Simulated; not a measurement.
## S interstitial (rock-salt PbS host)

Method: PBE, PAW (plane waves to 420 eV). A supercell of 64 sites (2×2×2 repeats of a cell of 8 atoms) was used; the energies come from a 2×2×2 shifted sampling of its zone. Site at the start: void with 4Pb4S nearest. Finite-size correction: monopole term and site-potential alignment. Dielectric constants: PBE linear response of the host. Host gap at this level: 0.49 eV. Finite-size and sampling errors can reach tenths of an eV here.  Spin–orbit coupling is left out, which matters for these heavy elements. Each state is the lowest found from its start.

Formation energies E_f are given with the Fermi level at the valence-band maximum. Chemical conditions: Pb-rich (Δμ(S) = -1.11 eV; only phases computed here count, gases as isolated molecules at 0 K); S-rich (Δμ(S) = 0.00 eV; only phases computed here count, gases as isolated molecules at 0 K). Reference phases: S: S8 molecule in a box.

The name describes the start; the neighbours show where the atoms ended.

Charges with a result: +1, 0, −1, −2. Others weren't obtained, and one of them could lie lower, also by skipping a charge.

```csv
charge,moment (μB),point group,largest move off a lattice site (Å),neighbours of the last S atom of the defect at the end (Å),image correction with alignment (eV),"E_f, Pb-rich (eV)","E_f, S-rich (eV)"
+1†,0.9,–,1.00,"S 2.02, Pb 2.77, Pb 2.80, Pb 2.87, S 3.45",0.14,–,–
0,not spin-polarised,D3d,1.02,"S 2.04, Pb 2.78, Pb 2.78, Pb 2.78",0.00,2.85,1.74
−1,1.0,C3v,0.47,"S 2.47, Pb 2.73, Pb 2.73, Pb 2.73, Pb 2.98",-0.07,4.11,3.01
−2,not spin-polarised,Td,0.45,"Pb 2.69, Pb 2.69, Pb 2.69, Pb 2.69",-0.06,4.45,3.34
```

† Not settled in this cell, so no level is given: charge +1: a level filled in part, carriers not clearly localised, level within 0.1 eV of a band edge or past it.

Point groups are those of the whole cell at tolerances of 0.03 and 0.1 Å ("near" where only the looser one holds); none is given for unsettled states.

Transition levels above the valence-band maximum: ε(0/−1) = 1.27 eV; ε(−1/−2) = 0.33 eV. Their order is inverted: charge −1 is never the lowest of the settled charges, so neither is a thermodynamic level. The first also lies past the host gap of 0.49 eV, and among the settled charges the neutral state is the lowest throughout the gap.

Flagged in the runs: a strain field that reaches the edge of the cell.
